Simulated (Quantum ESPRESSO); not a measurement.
**Quantum ESPRESSO run on a sheet of SnS2 (3 atoms in the cell): self-consistent single point**

Computed with PBE, GBRV 1.5 ultrasoft (PBE) pseudopotentials (plane waves; Quantum ESPRESSO 7.5).

The input file:

```fortran
&CONTROL
  calculation = 'scf'
  prefix = 'SnS2'
  outdir = './work'
  pseudo_dir = './'
  tprnfor = .true.
  tstress = .true.
/
&SYSTEM
  ibrav = 4
  celldm(1) = 6.659444898
  celldm(3) = 4.80595112150
  nat = 3
  ntyp = 2
  ecutwfc = 40
  ecutrho = 200
  occupations = 'smearing'
  smearing = 'fd'
  degauss = 0.0073499
/
&ELECTRONS
  conv_thr = 1.0d-10
  mixing_beta = 0.3
/
ATOMIC_SPECIES
Sn   118.7100  sn_pbe_v1.4.uspp.F.UPF
S     32.0600  s_pbe_v1.4.uspp.F.UPF
ATOMIC_POSITIONS {crystal}
Sn    0.000000000    0.000000000    0.500000000
S     0.333333333    0.666666667    0.586687000
S     0.666666667    0.333333333    0.413313000
K_POINTS {automatic}
9 9 1  0 0 0
```

The program printed (abridged):

```
     G-vector sticks info
     --------------------
     sticks:   dense  smooth     PW     G-vecs:    dense   smooth      PW
     Sum         595     499    151                58495    42159    7037

     bravais-lattice index     =            4
     lattice parameter (alat)  =       6.6594  a.u.
     unit-cell volume          =    1229.2043 (a.u.)^3
     number of atoms/cell      =            3
     number of atomic types    =            2
     number of electrons       =        26.00
     number of Kohn-Sham states=           17
     kinetic-energy cutoff     =      40.0000  Ry
     charge density cutoff     =     200.0000  Ry
     scf convergence threshold =      1.0E-10
     mixing beta               =       0.3000
     number of iterations used =            8  plain     mixing
     Exchange-correlation=  SLA  PW   PBX  PBC
                           (   1   4   3   4   0   0   0)

     crystal axes: (cart. coord. in units of alat)
               a(1) = (   1.000000   0.000000   0.000000 )
               a(2) = (  -0.500000   0.866025   0.000000 )
               a(3) = (   0.000000   0.000000   4.805951 )

     reciprocal axes: (cart. coord. in units 2 pi/alat)
               b(1) = (  1.000000  0.577350 -0.000000 )
               b(2) = (  0.000000  1.154701  0.000000 )
               b(3) = (  0.000000 -0.000000  0.208075 )

     ./sn_pbe_v1.4.uspp.F.UPF
     Pseudo is Ultrasoft + core correction, Zval = 14.0
     Using radial grid of  891 points,  6 beta functions with:
     Q(r) pseudized with  8 coefficients,  rinner =    1.350   1.350   1.350
                                                       1.350   1.350

     ./s_pbe_v1.4.uspp.F.UPF
     Pseudo is Ultrasoft + core correction, Zval =  6.0
     Using radial grid of  907 points,  6 beta functions with:
     Q(r) pseudized with  8 coefficients,  rinner =    1.300   1.300   1.300
                                                       1.300   1.300

     atomic species   valence    mass     pseudopotential
     Sn               14.00   118.71000     Sn( 1.00)
     S                 6.00    32.06000     S ( 1.00)

     12 Sym. Ops., with inversion, found

   Cartesian axes

     site n.     atom                  positions (alat units)
         1        Sn     tau(   1) = (   0.0000000   0.0000000   2.4029756  )
         2        S      tau(   2) = (  -0.0000000   0.5773503   2.8195890  )
         3        S      tau(   3) = (   0.5000000   0.2886751   1.9863621  )

     number of k points=    12  Fermi-Dirac smearing, width (Ry)=  0.0073
                       cart. coord. in units 2pi/alat
        k(    1) = (   0.0000000   0.0000000   0.0000000), wk =   0.0246914
        k(    2) = (   0.0000000   0.1283001   0.0000000), wk =   0.1481481
        k(    3) = (   0.0000000   0.2566001   0.0000000), wk =   0.1481481
   [... 9 lines left out ...]

     Dense  grid:    58495 G-vectors     FFT dimensions: (  30,  30, 150)

     Smooth grid:    42159 G-vectors     FFT dimensions: (  27,  27, 135)

     Initial potential from superposition of free atoms

     starting charge      24.9999, renormalised to      26.0000

     negative rho (up, down):  1.390E-04 0.000E+00

     Self-consistent Calculation

     iteration #  1     ecut=    40.00 Ry     beta= 0.30
     Davidson diagonalization with overlap
     ethr =  1.00E-02,  avg # of iterations =  3.2

     negative rho (up, down):  2.147E-05 0.000E+00

     total energy              =    -207.46400866 Ry
     estimated scf accuracy    <       0.50727311 Ry

     iteration #  2     ecut=    40.00 Ry     beta= 0.30
     Davidson diagonalization with overlap
     ethr =  1.95E-03,  avg # of iterations =  2.0

     negative rho (up, down):  1.002E-05 0.000E+00

     total energy              =    -207.48392576 Ry
     estimated scf accuracy    <       0.10651976 Ry

     iteration #  3     ecut=    40.00 Ry     beta= 0.30
     Davidson diagonalization with overlap
     ethr =  4.10E-04,  avg # of iterations =  2.5

     negative rho (up, down):  1.243E-05 0.000E+00

     total energy              =    -207.49801894 Ry
     estimated scf accuracy    <       0.01280242 Ry

   [... 11 blocks of this kind left out ...]

     iteration # 15     ecut=    40.00 Ry     beta= 0.30
     Davidson diagonalization with overlap
     ethr =  4.07E-12,  avg # of iterations =  2.0

     negative rho (up, down):  3.759E-05 0.000E+00

     total energy              =    -207.50071272 Ry
     estimated scf accuracy    <          6.5E-10 Ry

     iteration # 16     ecut=    40.00 Ry     beta= 0.30
     Davidson diagonalization with overlap
     ethr =  2.49E-12,  avg # of iterations =  2.0

     negative rho (up, down):  3.833E-05 0.000E+00

     End of self-consistent calculation

          k = 0.0000 0.0000 0.0000 (  5297 PWs)   bands (ev):

   -22.6447 -22.6447 -22.5767 -22.5404 -22.5404 -15.9246 -13.9172  -6.9453
    -2.9681  -2.2000  -2.2000  -1.7674  -1.7674   1.3131   2.3993   4.0097
     4.0097

          k = 0.0000 0.1283 0.0000 (  5263 PWs)   bands (ev):

   -22.6552 -22.6336 -22.5686 -22.5488 -22.5405 -15.7688 -13.7901  -6.9411
    -3.2506  -2.8699  -2.5976  -2.3705  -1.6957   1.7401   3.0342   3.7855
     4.3488

   [... 10 blocks of this kind left out ...]

     the Fermi energy is    -0.8008 ev

!    total energy              =    -207.50071272 Ry
     estimated scf accuracy    <          3.5E-11 Ry
     smearing contrib. (-TS)   =      -0.00000518 Ry
     internal energy E=F+TS    =    -207.50070754 Ry

     The total energy is F=E-TS. E is the sum of the following terms:
     one-electron contribution =    -749.88676931 Ry
     hartree contribution      =     382.18692666 Ry
     xc contribution           =     -60.11748361 Ry
     ewald contribution        =     220.31661872 Ry

     convergence has been achieved in  16 iterations

     negative rho (up, down):  3.833E-05 0.000E+00

     Forces acting on atoms (cartesian axes, Ry/au):

     atom    1 type  1   force =     0.00000000   -0.00000000    0.00000000
     atom    2 type  2   force =    -0.00000000   -0.00000000    0.03537456
     atom    3 type  2   force =     0.00000000   -0.00000000   -0.03537456

     Total force =     0.050027     Total SCF correction =     0.000017

     negative rho (up, down):  3.833E-05 0.000E+00
          total   stress  (Ry/bohr**3)                   (kbar)     P=       35.21
   0.00027968   0.00000000  -0.00000000           41.14        0.00       -0.00
   0.00000000   0.00027968  -0.00000000            0.00       41.14       -0.00
  -0.00000000  -0.00000000   0.00015880           -0.00       -0.00       23.36

   JOB DONE.
```

The run converged in 16 iterations.

The starting cell was generated: these elements placed on a structure prototype, without a prior relaxation; it need not be a known phase or ordering of this composition. Its lattice was rescaled in the plane by a random factor within 2.5 % of one.

Cost on one core of a shared machine: roughly 60 s.
